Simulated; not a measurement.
TiOF (model structure, Cmmm, No. 65, 6 atoms in the cell) was calculated with LDA (PAW).

Numerical settings: plane-wave cutoff 520 eV, 12×12×18 k mesh (along the axes of the cell as run), Fermi–Dirac smearing 0.05 eV, spin-polarised with parallel moments, scalar-relativistic PAW data made under PBE.

Cell (relaxed at this level):

```cif
data_F2O2Ti2
_chemical_formula_sum 'Ti2 F2 O2'
_space_group_name_H-M_alt 'P 1'
_space_group_IT_number 1
_cell_length_a 4.80098
_cell_length_b 4.80098
_cell_length_c 2.80397
_cell_angle_alpha 90.000
_cell_angle_beta 90.000
_cell_angle_gamma 95.191
loop_
_space_group_symop_operation_xyz
  'x, y, z'
loop_
_atom_site_label
_atom_site_type_symbol
_atom_site_fract_x
_atom_site_fract_y
_atom_site_fract_z
_atom_site_occupancy
Ti1 Ti 0.00000 0.00000 0.00000 1
Ti2 Ti 0.50000 0.50000 0.50000 1
F1 F 0.71402 0.28598 0.00000 1
O1 O 0.20735 0.20735 0.50000 1
F2 F 0.28598 0.71402 0.00000 1
O2 O 0.79265 0.79265 0.50000 1
```
Starting moments (μB, in the order of the record's atoms Ti Ti F O F O): 1.0 1.0 0.0 0.0 0.0 0.0.

Q: Give the computed bulk modulus B0.

A: 
bulk modulus B0: 182 GPa

Note: the magnetic order was assumed, not searched for or taken from measurement; the bulk modulus is −V dP/dV from two relaxed cells at ±2 % in volume; the moments ended far under their starting size, a low-moment state that need not be the lowest; they vanished in the compressed cell but stayed in the expanded one (0.57 μB per cell), so the bulk modulus spans a change of magnetic state; the relaxation could raise the start's symmetry but not lower it, so the cell can be a saddle point; functionals without U or exact exchange can leave correlated insulators metallic, so the missing gap need not be real.

Cost on a shared machine: around 16 core-minutes (rough).

A model structure was made by putting elements into a prototype or built by hand; it is no filed structure, need not be a known phase, and can be a saddle point held by its symmetry.
